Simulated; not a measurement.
## SnTe: strain along the normal

SnTe (rock salt, Fm-3m, 32.304 Å³/atom at rest) under an equal strain ε in the (001) plane with the normal axis free, as in a coherent film. r2SCAN in a plane-wave DFT program (PAW, default set), 500 eV, 13×13×13 Γ-centred mesh, Fermi-Dirac smearing 0.05 eV; ions are relaxed within the symmetry of each cell.

Here s stands for strain and y for normal strain.

```
strain (%)  normal strain (%)
----------  -----------------
-3.00                       ?
-1.50                    0.06
-1.00                    0.05
-0.50                    0.02
0.00                     0.00
0.50                    -0.02
1.00                    -0.05
1.50                    -0.07
```

The 7 complete rows are fitted with a straight line, y against s. Means: s 0, y -0.001. About the means, the sum of products is -0.31500 and the sum of squares of s is 7.0000; the slope is their ratio. Least squares gives y = -0.001 - 0.0450·s. Residuals (row less fit): -0.007, 0.006, -0.001, 0.001, 0.003, -0.004, -0.002; standard error 0.005 (degrees of freedom: 5). The slope, -0.0450, is the elastic response of the normal axis, −2C12/C11 for this plane.

Q: Predict the withheld y at s = -3.00 from the fit, and compare with the calculation.

A: y = -0.001 - 0.0450 × (-3.0) = 0.134%. The calculation gives 0.14%, 0.006% above the prediction. The row lies outside the fitted rows, so this is an extrapolation. The fitted rows scatter only by rounding.

This level leaves no gap over 0.05 eV at strain -3.00, -1.50, where the mesh may be coarse. SnTe stands in this structure, which distorts at low temperature. Rows are the converged runs of the series near zero and its far end; series whose fitted rows scatter by over a few per cent of the range, as at a crossing or softening among them, aren't shown in this form. Most that stay on the fit to the last digits aren't either.
